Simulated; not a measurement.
Take LiNbO₃ (space group R3c, No. 161) as the base.

```xyz
10
Lattice="2.5949 1.4982 4.6715 -2.5949 1.4982 4.6715 0.0000 -2.9964 4.6715" Properties=species:S:1:pos:R:3 pbc="T T T"
Li     0.0000     0.0000     3.9344
Li     0.0000     0.0000    10.9417
Nb     0.0000     0.0000    14.0075
Nb     0.0000     0.0000     7.0003
O     -0.6422    -1.4587     5.5444
O      1.5844     0.1732     5.5444
O     -0.9421     1.2855     5.5444
O     -1.6528    -0.2127     7.8802
O      0.6422     1.5377     7.8802
O      1.0106    -1.3250     7.8802
```

Cartesian axes are those of the cell as printed.

Level of theory: PBE/PAW, no spin-orbit coupling.

One thing is altered: uniaxial strain ε_xx = −0.75 %, all other strain components held at zero, atoms relaxed at fixed cell.

Q: Predict the stress tensor and what it implies for the stiffness.

A: Stress of the strained cell less that of the base (GPa, compression positive):
```
   1.42    0.00    0.00
   0.00    0.43    0.09
   0.00    0.09    0.45
```

Then −Δσ_ii/ε with ε = -0.0075 gives relaxed-ion elastic constants: C11 ≈ 189 GPa, C12 ≈ 57 GPa and C13 ≈ 60 GPa.

Whether these cells are dynamically stable was not tested.
